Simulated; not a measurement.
# NaCl: tensor shear ε_xy = +0.86 %

The parent structure is NaCl in the rock salt structure (space group Fm-3m, No. 225; a = 5.6955 Å). Axes: x, y, z lie along the cube axes.

Perturbation: tensor shear ε_xy = +0.86 % (engineering shear γ = 0.0172), atoms relaxed at fixed cell.

All numbers come from PBE (PAW; 420 eV plane waves; scalar-relativistic without spin-orbit coupling). k-mesh 10×10×10 (Γ-centred); smearing 0.05 eV (Fermi–Dirac).

```csv
quantity,base,changed,shift
volume per atom,23.09 Å³,23.09 Å³,0.00 Å³
space group,Fm-3m (No. 225),Immm (No. 71),–
shortest interatomic distance,2.848 Å,2.848 Å,0.000 Å
energy relative to the base (free energy F),0 meV/atom,+0.3 meV/atom,+0.3 meV/atom
band gap,5.00 eV,4.96 eV,-0.032 eV
gap character,direct at Γ,direct at Γ,–
electron mass,0.40 mₑ (at Γ),0.40 mₑ (at Γ),–
"valence-band top at Γ (three highest levels, from the VBM)","0.00, 0.00, 0.00 eV","0.00, -0.03, -0.06 eV",–
"stress (xx, yy, zz, yz, xz, xy; compression positive)",–,"(0.01, 0.01, 0.00, 0.00, 0.00, -0.21) GPa",–
```

Final structure:

```
CELL_PARAMETERS angstrom
      0.02449     2.84777     2.84777
      2.84777     0.02449     2.84777
      2.87226     2.87226     0.00000
ATOMIC_POSITIONS crystal
  Na 0.00000 0.00000 0.00000
  Cl 0.50000 0.50000 0.50000
```

Cost of the whole job for the changed cell (relaxation, final SCF and bands): very roughly 10 core-seconds.

The cells carry an imposed strain or load. Masses are band curvatures over ±0.01 Å⁻¹ around the edge. Whether these cells are dynamically stable was not tested. Labels are those of the standard path for the cell's own space group.
